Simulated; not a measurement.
**Response to strain in WS2**

Take WS2 (space group P6_3/mmc, No. 194; a = 3.154 Å, c = 12.141 Å; layered, stacked along the Cartesian z axis) as the base. Axes: x lies along a and z along c of the hexagonal cell.

Strains are applied to the cell and any free atomic positions relax.

Calculations: unnamed code, PBE-D3(BJ), PAW, cutoff 420 eV, scalar-relativistic without spin-orbit coupling.

Candidates:
(a) tensor shear ε_xz = +1.67 %
(b) tensor shear ε_xz = +1.00 %
(c) tensor shear ε_xz = +1.33 %
(d) tensor shear ε_xz = +0.67 %

Q: Order them by largest internal atomic displacement, highest first.

A: (a) tensor shear ε_xz = +1.67 % (0.053 Å), (c) tensor shear ε_xz = +1.33 % (0.041 Å), (b) tensor shear ε_xz = +1.00 % (0.030 Å), (d) tensor shear ε_xz = +0.67 % (0.020 Å)

Whether these cells are dynamically stable was not tested.
